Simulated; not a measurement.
The parent structure is TiSi2 (space group Cmcm, No. 63).

```xyz
6
Lattice="1.7731 -6.7817 0.0000 1.7731 6.7817 0.0000 0.0000 0.0000 3.5798" Properties=species:S:1:pos:R:3 pbc="T T T"
Si     1.7731    -5.9791     2.6849
Si     1.7731     5.9791     0.8950
Si     1.7731     3.3870     2.6849
Si     1.7731    -3.3870     0.8950
Ti     1.7731    -1.3996     2.6849
Ti     1.7731     1.3996     0.8950
```

Cartesian axes are those of the cell as printed.

Computed with an electronic-structure code, PBE, PAW, cutoff 420 eV, scalar-relativistic without spin-orbit coupling.

It is then changed as follows: strain tensor (xx, yy, zz, yz, xz, xy) = (+0.81, −0.36, −2.02, −1.18, +0.90, −0.59) %; the atoms relax in the strained cell.

What happens to the energy relative to the base?

The energy increases by 11 meV/atom.

What happens to the largest internal atomic displacement?

The largest internal atomic displacement comes out as 0.013 Å.

Without a gap, meshes like the base's 14×14×13 leave anisotropic stresses uncertain by several tenths of a GPa, and small strain energies with them. No phonon test of stability was made. The final runs are not spin-polarised.
